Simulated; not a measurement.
**Li, alloy series**

The parent structure is Li in the bcc (W type) structure (space group Im-3m, No. 229; a = 3.435 Å).

The other end (x = 1) is Na in the bcc (W type) structure (space group Im-3m, No. 229): 36.25 Å³/atom, gap zero.

Na replaces a fraction x of Li; each row is one arrangement (x, atoms in the cell, starting space group or random), fully relaxed.

Method: PBEsol (PAW, without spin-orbit coupling), earlier PAW set.

```
Na fraction x            volume per atom (Å³/atom)
-----------------------  -------------------------
0                                           20.257
0.25 (P2/m, 4 atoms)                        24.173
0.25 (Cmmm, 4 atoms)                        24.106
0.333 (I4/mmm, 3 atoms)                     25.407
0.5 (P2_1/m, 4 atoms)                            ?
0.75 (Immm, 4 atoms)                        32.212
0.75 (R-3m, 4 atoms)                        32.173
1                                           36.249
```

Fit V(x) = (1 − x) V(0) + x V(1) − b x(1 − x) with the ends held (b = 0 is Vegard's rule) to the rows shown and predict the withheld row.

Least squares on the printed values gives b = 0.55 Å³/atom, against 28.253 Å³/atom from the straight line alone (largest residual 0.064 Å³/atom); this predicts 28.116 Å³/atom, and the run gives 28.154 Å³/atom, 0.038 higher.

Each cell is one ordered arrangement of few atoms, which overstates ordering effects compared with a random alloy. Stability against distortions was not tested. Under x(Na) = 0.25, 4 atoms, P2/m, x(Na) = 0.25, 4 atoms, Cmmm and x(Na) = 0.333, 3 atoms, I4/mmm the cell changed shape so far that it is another structure.
